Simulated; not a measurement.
# A computed series for GeF4: pressure series

Start from GeF₄ (space group I-43m, No. 217; a = 5.842 Å).

Cell and atoms are relaxed at each pressure.

All numbers come from PBE, PAW, 420 eV (without spin-orbit coupling), earlier PAW set.

Notes on the quantities. enthalpy: H = E + PV relative to the base's energy.

```tsv
case	enthalpy	electron mass	lattice parameter a
base	–	0.89 mₑ (at Γ)	5.842 Å
pressure 0.3 GPa	+0.04 eV/atom	0.85 mₑ (at Γ)	5.705 Å
pressure 0.7 GPa	+0.08 eV/atom	0.82 mₑ (at Γ)	5.583 Å
pressure 1.5 GPa	+0.16 eV/atom	0.78 mₑ (at Γ)	5.438 Å
pressure 3 GPa	+0.31 eV/atom	0.73 mₑ (at Γ)	5.280 Å
pressure 5 GPa	+0.48 eV/atom	0.64 mₑ (at Γ)	5.149 Å
pressure 7.5 GPa	+0.69 eV/atom	0.67 mₑ (at Γ)	5.038 Å
pressure 10 GPa	+0.88 eV/atom	0.66 mₑ (at Γ)	4.956 Å
```

The levels and masses belong to the bands next to the band gap. Load acts through the strain it causes; cell and atoms are relaxed under it. Effective masses come from finite differences of ±0.01 Å⁻¹. Whether these cells are dynamically stable was not tested. Competing high-pressure phases were not computed.
